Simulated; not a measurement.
H2S on monolayer 1H MoS2, one in a 3x3 cell, energies for each (79.0 Å²). Energies are against H2S(g), without zero-point or thermal terms; each row is named by its start.

Host crystal: monolayer 1H MoS2, with a band gap (PBE, scalar-relativistic without spin-orbit coupling).

These are PBE with D3(BJ) dispersion (plane waves to 420 eV, PAW) values and carry that method's errors.

Set-up: 30 atoms; mesh 2x2x1; 0.01 eV smearing; dipole correction on; 1 atoms held, the rest relaxed; each run with such symmetry as its start has; no spin, no spin-orbit, no U.

A negative adsorption energy means that the adsorbate is more stable on the surface than in its reference. Starts that drift may end in the same place. Heights count from the host atoms within 0.3 Å of the top one.

```tsv
starting site	E_ads (eV)	height (Å)	nearest host atom (Å)	bonded to	change of the vacuum step (eV)	lateral drift (Å)
top S	-0.22	3.33	S 3.75	none within bonding distance	0.22	1.7
over Mo at depth 1.6 Å	-0.22	3.25	S 3.63	none within bonding distance	0.08	0.4
hollow S-S-S	-0.22	3.19	S 3.67	none within bonding distance	0.05	0.0
bridge S-S (span 3.2 Å)	-0.22	3.24	S 3.60	none within bonding distance	0.06	0.4
```
